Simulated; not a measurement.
## Worked example: self-consistent single point of Ir3Os (Pm-3m, 4 atoms in the cell) in the unnamed code

Level of theory: PBEsol, PAW files made with PBE (plane waves; the unnamed code).

The input file:

Unnamed-code input:
```yaml
# Ir3Os
crystal:
  lattice:
    - [3.84807000, 0.00000000, 0.00000000]
    - [0.00000000, 3.84807000, 0.00000000]
    - [0.00000000, 0.00000000, 3.84807000]
  atoms:
    - { symbol: Os, position: [0.00000000, 0.00000000, 0.00000000] }
    - { symbol: Ir, position: [0.00000000, 0.50000000, 0.50000000] }
    - { symbol: Ir, position: [0.50000000, 0.00000000, 0.50000000] }
    - { symbol: Ir, position: [0.50000000, 0.50000000, 0.00000000] }
kpoints:
  mp_grid: { grid: [11, 11, 11] }
hamiltonian:
  xc: pbesol
  pseudopotentials: { paw: { folder: ./paw }, kind: paw }
scf:
  occupations: { method: fermi_dirac, width: 0.1 }
output:
  forces: true
  eigenvalues: true
  stress: true
```

Output, abridged:

```
WARN basis.ecutwfc = 420 eV, the default
WARN dft: RAYON_NUM_THREADS=1 ignored (pool sized by the plan → 1); use --threads N
Pseudopotentials: kind: paw
Pseudopotential: Os, paw, valence charge 16
Pseudopotential: Ir, paw, valence charge 17
Crystal: 4 atoms, lattice volume = 56.981 Å³
Basis set: ecut = 420 eV, 1141 PW (Γ), exchange–correlation on 54×54×54 points (8 copies of the dense FFT grid, shifted against one another)
Bands: 41, of which v1, the nominal top of the filled ones, is band 34 counted from 1 (33 counted from 0)
Symmetry: 48 space group operations
Space group: Pm-3m (ITA 221), of the structure as read, at distance tolerance 3.8e-5 Å
k-points: 56 of 1331
PAW frozen core: Os, regenerated for the run's functional, and the local potential with it
PAW frozen core: Ir, regenerated for the run's functional, and the local potential with it
Initial density: superposition of atomic densities (chi_scale 0.1, normalization cell)
Initial wavefunctions: pseudopotential atomic-orbital guess
Eigensolver: davidson
Functional: x = pbesol(κ = 0.804, μ = 0.12345679012345678), c = pbesol(β = 0.046)
SCF iter   1: F=—  HF=-46654.086564 eV  |F-HF|=—  |Δ(HF+E_count)|=         —  Δρ=5.53e-2  dr2=1.39e0  ethr=3.10e-3  ⟨swp⟩=5.4  Hψ=7611  notcnv=0
all-band conjugate gradients solve this SCF's bands
preconditioner: auto → Kerker (q_TF=auto, 2.803 Å⁻¹)
SCF iter   2: F=—  HF=-46653.720319 eV  |F-HF|=—  |Δ(HF+E_count)|=   3.66e-1  Δρ=2.99e-2  dr2=3.93e-1  ethr=2.07e-3  ⟨swp⟩=2.0  Hψ=3064  notcnv=0
SCF iter   3: F=—  HF=-46653.588675 eV  |F-HF|=—  |Δ(HF+E_count)|=   1.32e-1  Δρ=3.50e-3  dr2=2.82e-3  ethr=5.86e-4  ⟨swp⟩=2.0  Hψ=3647  notcnv=0
SCF iter   4: F=—  HF=-46653.588956 eV  |F-HF|=—  |Δ(HF+E_count)|=   2.81e-4  Δρ=5.19e-4  dr2=1.63e-4  ethr=4.21e-6  ⟨swp⟩=2.6  Hψ=4245  notcnv=0
SCF iter   5: F=—  HF=-46653.588918 eV  |F-HF|=—  |Δ(HF+E_count)|=   3.76e-5  Δρ=1.08e-4  dr2=4.83e-6  ethr=2.43e-7  ⟨swp⟩=2.3  Hψ=3622  notcnv=0
SCF iter   6: F=—  HF=-46653.588918 eV  |F-HF|=—  |Δ(HF+E_count)|=   3.02e-7  Δρ=1.94e-5  dr2=2.75e-7  ethr=7.21e-9  ⟨swp⟩=2.6  Hψ=3620  notcnv=0
SCF iter   7: F=-46653.588918 eV  HF=-46653.588918 eV  |F-HF|=2.91e-9  |Δ(HF+E_count)|=   7.11e-8  Δρ=3.29e-6  dr2=6.23e-9  ethr=1.49e-10  ⟨swp⟩=4.4  Hψ=7573  notcnv=0
SCF 1 converged in 7 iterations: F = -46653.588918 eV  dr2 = 6.23e-9
SCF converged after 7 iterations
Free energy (F): -46653.588918 eV
Harris-Foulkes:  -46653.588918 eV  (|F-HF|=2.91e-9)
Internal energy: -46653.472953 eV  (E = F + TS)
E sigma→0 (E₀):  -46653.530935 eV
Entropy (-TS):   -0.115965 eV (-28.991 meV/atom)
Fermi energy:    25.414669 eV
--- Per-component energies (eV) ---
  E_band       = -343.619612
  E_kinetic    = 2110.513309
  E_local      = -4260.637628  (includes V_loc(G=0)·N_el)
  E_nonlocal   = 778.090902
  E_hartree    = 1571.809555
  E_xc         = -919.700461
  E_vxc        = -1015.143511  (∫ρ·V_xc dr)
  E_paw        = -36304.346790  (= ΣΔE_a)
  E_vpaw       = -1100.061832  (= ΣTr[D̂ρ^β])
  E_aug_tail   = 0.001477  (compensation charges beyond the density's cutoff)
  E_ewald      = -9630.247358
  E_core_change = 1.044042  (= ΣΔE_core)
  E_smearing   = -0.115965  (= −TS)
  E_closure    = 0.000000  (closes the sum)
  Σ components = -46653.588918   (vs F -46653.588918, Δ=0.00e0)
--- Forces (eV/Å), atoms counted from 1 ---
  atom   1  Os     0.00000000     0.00000000     0.00000000
   [... zero for the other atoms too ...]
  max |Σ_I F_I| component: 8.84e-29 eV/Å
--- Stress (GPa, compression-positive) ---
       -6.402954      -0.000000       0.000000
       -0.000000      -6.402954       0.000000
        0.000000       0.000000      -6.402954
  P = ⅓ Tr σ = -6.4030 GPa (-64.030 kbar)
  The stress holds the Pulay correction. Without it, at fixed plane waves, as pw.x and ABINIT print it: P = -6.4829 GPa
--- Band table (eV; the first three rows and the last of 56) ---
  k-point 0: bands = ["-67.5546", "-67.4908", "-67.4908", "-61.1396", "-24.5838", "-24.5838", "-24.5838", "-24.2533", "-24.2533", "-24.2533", "-24.0587", "-24.0587", "-24.0587", "-20.4732", "-20.4732", "-20.4732", "14.3269", "17.5386", "17.5917", [...]
  k-point 1: bands = ["-67.5535", "-67.4919", "-67.4908", "-61.1396", "-24.5774", "-24.5774", "-24.5734", "-24.2551", "-24.2551", "-24.2539", "-24.0693", "-24.0630", "-24.0630", "-20.4763", "-20.4744", "-20.4744", "14.4514", "17.6120", "17.6674", [...]
  k-point 2: bands = ["-67.5501", "-67.4952", "-67.4908", "-61.1397", "-24.5589", "-24.5589", "-24.5429", "-24.2612", "-24.2612", "-24.2555", "-24.1002", "-24.0744", "-24.0744", "-20.4846", "-20.4774", "-20.4774", "14.8175", "17.7657", "17.9288", [...]
  k-point 55: bands = ["-67.5127", "-67.5114", "-67.5114", "-61.1396", "-24.7271", "-24.5439", "-24.5439", "-24.5437", "-24.0836", "-24.0836", "-24.0791", "-24.0736", "-24.0736", "-20.4739", "-20.4719", "-20.4719", "17.3841", "17.4526", "17.4526", [...]
```

The run converged in 7 iterations.

The starting cell comes from a database of computed structures (which also holds hypothetical and non-ambient phases and stackings), without a prior relaxation at this level. Spin-orbit coupling is off. Spin polarisation is off. With a pressure of about -6 GPa the cell is away from its equilibrium volume at this level. The unnamed code's pressure includes its estimate of the finite-basis (Pulay) stress.
